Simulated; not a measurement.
A calculation on cubic perovskite CsPbF3 returned lattice constant a 4.867 Å, bulk modulus 41.8 GPa, band gap 3.91 eV.

**Question.** Which level of theory produced these numbers?
(A) PBEsol+SOC
(B) HSE06
(C) PBE0
(D) PBEsol

**Answer.** B, HSE06

The others give: PBE0 4.865 Å, 41.9 GPa, 4.60 eV; PBEsol+SOC 4.810 Å, 44.6 GPa, 1.52 eV; PBEsol 4.815 Å, 44.5 GPa, 2.62 eV.

Unless a cell is named, each level is at its own relaxed cell (HSE06 23.06, PBE0 23.03, PBEsol 22.32, PBEsol+SOC 22.26 Å³/atom).

Levels without +SOC have no spin–orbit coupling; where heavier elements are present it shifts gaps, mostly down, and can invert bands. Density-functional gaps are differences of (generalised) Kohn–Sham levels.

Caveats: the relaxation could not lower the start's symmetry, so the cell can be a saddle point above a distorted one (PBE0, PBEsol+SOC, PBEsol, HSE06). The program's density-functional and Hartree–Fock values are scalar-relativistic unless marked +SOC, with PAW data made under PBE.
